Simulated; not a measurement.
PbI₂ (P3m1, No. 156, 15 atoms in the cell; start mp-567199)

The numbers are results of PBE-D3(BJ) (plane waves, PAW), not measurements.

Cell: relaxed at this level.

| Quantity | Result |
|---|---|
| interlayer binding energy | 12.5 meV/Å² |
| layer repeat distance | 6.988 Å |
| gap between the layers | 3.207 Å |

Note: a polar monolayer was run without dipole correction; the relaxation could not lower the start's symmetry, so the cell can be a saddle point above a distorted one.

Spin–orbit coupling is not included; it can shift volumes and moduli of such heavy elements.

Computed values are for the static lattice.

The result took around 21 core-minutes (rough).

A start named mp-… is a Materials Project structure, which need not be a measured phase.
